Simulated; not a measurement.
**spinel MgAl2O4: the defect Mg vacancy**

Level of theory: PBE, PAW (plane waves to 420 eV). The supercell holds 56 host sites (1×1×1 repeats of the unit cell), with a 2×2×2 Γ-centred k-point sampling for the final energies. Site at the start: the Mg site. Charged cells carry a point-charge image correction with potential alignment at far atoms. Dielectric constants: PBE linear response of the host. Finite-size and sampling errors can reach tenths of an eV here.  Spin–orbit coupling is left out. Each state is the lowest found from its start.

```
charge         moment (μB)  point group  largest move off a lattice site (Å)  image correction with alignment (eV)  above the lowest spin state (eV)
------  ------------------  -----------  -----------------------------------  ------------------------------------  --------------------------------
+1†                    3.0            –                                 0.09                                 -0.35                              0.00
+1†                    3.0            –                                 0.09                                 -0.35                              0.00
0†                     2.0            –                                 0.09                                  0.00                              0.00
0†      not spin-polarised            –                                 0.09                                  0.00                              0.29
−1†                    1.0            –                                 0.08                                  0.68                              0.00
−1†                    1.0            –                                 0.08                                  0.68                              0.00
−2      not spin-polarised           Td                                 0.08                                  1.71                              0.00
```

† Not settled in this cell, so no level is given: charge +1: a large or scattered potential alignment; charge 0: a level filled in part; charge −1: a level filled in part. PBE tends to spread holes over several oxygens where they may really localise on one, so the moves and the spin splitting of these states may not hold for localised holes.

Point groups are those of the whole cell at tolerances of 0.03 and 0.1 Å ("near" where only the looser one holds); none is given for unsettled states.

Starting moments that weren't kept: charge +1 began with 1 μB and ended with 3.0; charge −1 began with 3 μB and ended with 1.0.

Flagged in the runs: a host whose relaxation on this sampling wasn't shown to rest.

All states together cost about 70 core-minutes (a rough figure).
